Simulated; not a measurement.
Crystal: LiBr (Fm-3m, rock salt, 2 atoms a cell, 20.2 Å³ an atom); planes in its conventional cell.

These are r2SCAN (plane waves, PAW) values and carry that method's errors.

The gap is the functional's own, uncorrected, and κ follows it; spin-orbit coupling is left out. Mid-gap values are interpolated between the computed energies.

```
plane  area of the cell (Å²)  mid-gap κ (1/Å)  largest κ in the gap (1/Å)
-----  ---------------------  ---------------  --------------------------
(111)                   12.8             0.35                        0.35
(001)                   14.8                …                           …
(110)                   21.0             0.35                        0.35
```

### Question
The slowest decay depends on the direction. Supply the withheld values.

### Answer

- (001), mid-gap κ (1/Å): 0.41
- (001), largest κ in the gap (1/Å): 0.41
